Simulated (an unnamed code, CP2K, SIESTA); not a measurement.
# Code comparison for the (100) slab of Au (cut from a parent of space group no. 225; 4 atoms in the cell)

Self-consistent single point, at a second geometry (atoms moved at random). First geometry:

```yaml
crystal:
  lattice:
    - [2.96901, 0.00000, 0.00000]
    - [-2.96901, 2.96901, 0.00000]
    - [0.00000, 0.00000, 22.25690]
  atoms:
    - { symbol: Au, position: [0.00000, 0.00000, 0.45315] }
    - { symbol: Au, position: [0.00000, 0.50000, 0.35944] }
    - { symbol: Au, position: [0.00000, 0.00000, 0.64056] }
    - { symbol: Au, position: [0.00000, 0.50000, 0.54685] }
```

Second geometry:
```yaml
crystal:
  lattice:
    - [2.96901, 0.00000, 0.00000]
    - [-2.96901, 2.96901, 0.00000]
    - [0.00000, 0.00000, 22.25690]
  atoms:
    - { symbol: Au, position: [0.00104, 0.00587, 0.45310] }
    - { symbol: Au, position: [0.01141, 0.49976, 0.35983] }
    - { symbol: Au, position: [0.99779, 0.00636, 0.64133] }
    - { symbol: Au, position: [0.98977, 0.48801, 0.54574] }
```

Shared settings, as the unnamed code writes them: kpoints.mp_grid.grid = 10 10 1; scf.occupations.method = gaussian; scf.occupations.width = 0.136 eV. Potentials and cutoffs stand in the table.

| code | model | ΔF from the first geometry (meV/atom) | largest force (eV/Å) | cutoff |
|---|---|---|---|---|
| unnamed code | PBE, default PAW files | 2.9 | 0.385 | 420 eV |
| SIESTA | GGA PBE, numerical atomic orbitals TZP, PseudoDojo PBE standard norm-conserving potentials (rewritten from UPF to PSML) | 4.4 | 0.671 | grid 300 Ry |
| CP2K | PBE, GPW, DZVP-MOLOPT-SR-GTH basis, GTH-PBE potentials (GTH_POTENTIALS) | 2.6 | 0.303 | grid 500 Ry |

Size of the force on each atom (eV/Å): Sizes of forces hide their directions.

```tsv
code	Au1	Au2	Au3	Au4
unnamed code	0.155	0.251	0.385	0.275
SIESTA	0.235	0.509	0.671	0.374
CP2K	0.162	0.072	0.139	0.303
```

On the unnamed code's run: spin-orbit coupling is off.

The spread over the programs that give each value: ΔF from the first geometry within 1.8 meV/atom; largest force within 0.368 eV/Å.

SIESTA and CP2K use small atom-centred bases, whose incompleteness enters pressures, forces and empty levels differently from a plane-wave cutoff.

The starting cell comes from a database of computed structures (which also holds hypothetical and non-ambient phases and stackings), without a prior relaxation at this level. The slab is cut from that crystal, and its faces are unrelaxed. Its lattice was rescaled in the plane by a random factor within 2.5 % of one. For this run, on top of that: atoms moved at random.

Keys are those of the unnamed code.
